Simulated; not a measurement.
## Si on the 1x1 (111) surface of fcc Au (the real clean face reconstructs), one in a 2x2 cell, started at the site 'hollow Au-Au-Au over Au at depth 2.4 Å'

Method: PBE (plane waves to 420 eV, PAW).

Set-up: 17 atoms, 7.2 Å thick at the start under the adsorbate (thin: gaps and levels are the slab's own); mesh 6x6x1; 0.1 eV smearing; dipole correction on; 8 atoms held, the rest relaxed; held to the start's symmetry, so lower structures may exist; spin-polarised, no spin-orbit, no U, no dispersion correction. The starting moment vanished. At the end it is bonded to 3 Au. In PBE this state lies 0.10 eV over the lowest of the starts that converged ('hollow Au-Au-Au over Au at depth 4.8 Å').

```yaml
adsorption_energy_against_bulk_silicon_per_atom: 0.51 eV
work_function_of_the_top_face: 4.87 eV
change_of_the_work_function: -0.25 eV
change_of_the_step_from_the_bottom_to_the_top_vacuum_level_against_the_clean_slab: -0.36 eV
energy_released_by_relaxation: 0.17 eV
height of the binding atom over the mean of the host atoms within 0.3 Å of the top one: 1.659 Å
magnetic_moment_of_the_cell: 0.00 μB
nearest_host_atoms_of_the_binding_atom: Au at 2.41 Å, Au at 2.41 Å, Au at 2.41 Å
largest_move_of_a_host_atom: 0.10 Å
cost: about 20 core-minutes (a rough figure)
```

A negative adsorption energy means that the adsorbate is more stable on the surface than in its reference.
